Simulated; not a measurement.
Mg3Sb2: alloy series

Base system: Mg3Sb2 (space group P-3m1, No. 164; a = 4.596 Å, c = 7.272 Å).

The other end (x = 1) is Mg3Sn2 (space group P-3m1, No. 164; a hypothetical phase, not in the database extracts checked): 26.51 Å³/atom, gap zero; this end may not be an ambient phase.

Sn replaces a fraction x of Sb; each row is one arrangement (x, atoms in the cell, starting space group or random), fully relaxed.

The values are results of PBE (PAW; 420 eV plane waves; no spin-orbit coupling), not measurements.

Notes on the quantities. mixing energy: to 0.01 eV only: unlike meshes or grids; against an end that may be hypothetical.

```
variant                        mixing energy  volume per atom
-----------------------------  -------------  ---------------
base                                       –         26.60 Å³
x(Sn) = 0.25, 10 atoms, P3m1   +0.02 eV/atom         26.70 Å³
x(Sn) = 0.25, 10 atoms, Pm     +0.02 eV/atom         26.66 Å³
x(Sn) = 0.25, 10 atoms, Cm     +0.02 eV/atom         26.62 Å³
x(Sn) = 0.5, 5 atoms, P3m1     +0.03 eV/atom         26.77 Å³
x(Sn) = 0.5, 10 atoms, P2_1/m   0.00 eV/atom         26.78 Å³
x(Sn) = 0.5, 10 atoms, C2/m     0.00 eV/atom         26.45 Å³
x(Sn) = 0.75, 10 atoms, P3m1   +0.03 eV/atom         26.68 Å³
```

These are small ordered cells, not random alloys; other orderings at the same x differ. With Sb present, leaving out spin-orbit coupling can change the band edges. Stability against distortions was not tested. All final runs are without spin polarisation. An odd electron count without spin: Mg6SnSb3, Mg3SnSb and Mg6Sn3Sb. The zero or small gap of Mg3Sb2 can change with the level of theory.
